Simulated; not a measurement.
A junction of SrHfO3 and BaHfO3 (cubic perovskite type) with the (001) plane, the lattice of BaHfO3, plain interfaces has a valence offset of -0.16 eV and a conduction offset of -0.22 eV (BaHfO3 less SrHfO3; cell of 4/4 layers).

Plane-wave PAW runs of the program at 420 eV without spin–orbit coupling: superlattices relaxed at PBE give the line-up of the potential, and HSE06 the edges of the strained bulks, on coarser meshes and at the points of PBE's edges. Conduction edges are the lowest valleys, and lattices are PBE's, which mostly lie over measured ones. Materials are held in the type named, stable or not, and perovskites are cubic and untilted by symmetry.

The pair is picked from cases where an offset moves by 0.05 eV or more; larger jumps than 0.2 eV per 1 % of strain, or 0.6 eV, are left out as doubtful line-ups.

How do they change on going to the lattice of SrHfO3, all else kept?

The valence offset stays within 0.05 eV, at -0.13 eV, and the conduction offset moves by -0.11 eV to -0.33 eV.
